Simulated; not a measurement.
A computed series for Rh: response to strain

The parent structure is Rh in the fcc (Cu type) structure (space group Fm-3m, No. 225; a = 3.832 Å; relaxed with 0.1 eV smearing). Axes: x, y, z lie along the cube axes.

Strains are applied to the cell and any free atomic positions relax; under biaxial strain the out-of-plane vector relaxes too.

All numbers come from PBE (plane waves to 420 eV, PAW, without spin-orbit coupling).

Candidates:
(a) biaxial strain +0.57 %, plane normal [001], relaxed out of plane
(b) uniaxial strain ε_xx = +3.24 %
(c) tensor shear ε_xy = +0.27 %
(d) isotropic strain +4.03 %
(e) uniaxial strain ε_zz = −2.01 %

Notes on the quantities. energy relative to the base: free energy F.

### Question
Order them by energy relative to the base, highest first.

### Answer
(d) isotropic strain +4.03 % (+138 meV/atom), (b) uniaxial strain ε_xx = +3.24 % (+17 meV/atom), (e) uniaxial strain ε_zz = −2.01 % (+7.5 meV/atom), (a) biaxial strain +0.57 %, plane normal [001], relaxed out of plane (+1.2 meV/atom), (c) tensor shear ε_xy = +0.27 % (+0.2 meV/atom)

No phonon test of stability was made. The final runs are not spin-polarised. Rh lies near a magnetic instability that expansion can trigger; it was not tested.

The program is a first-principles code.
